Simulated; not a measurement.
The parent structure is Ta in the bcc (W type) structure (space group Im-3m, No. 229; relaxed with 0.1 eV smearing).

```
Ta
1.0
   -1.66023     1.66023     1.66023
    1.66023    -1.66023     1.66023
    1.66023     1.66023    -1.66023
Ta
1
Direct
  0.00000   0.00000   0.00000
```

Cartesian axes are those of the cell as printed.

Level of theory: PBE (PAW, without spin-orbit coupling).

Modification: a pure shear with ε_xy = ε_yx = 0.0143; the atoms relax in the strained cell.

Task: Predict the new stress.

Result: The stress (xx, yy, zz, yz, xz, xy; compression positive) amounts to (0.1, 0.1, 0.2, 0.0, 0.0, -2.1) GPa.

Task: What happens to the energy relative to the base?

Result: The energy rises by 3.4 meV/atom.

No phonon test of stability was made. The final runs are not spin-polarised.
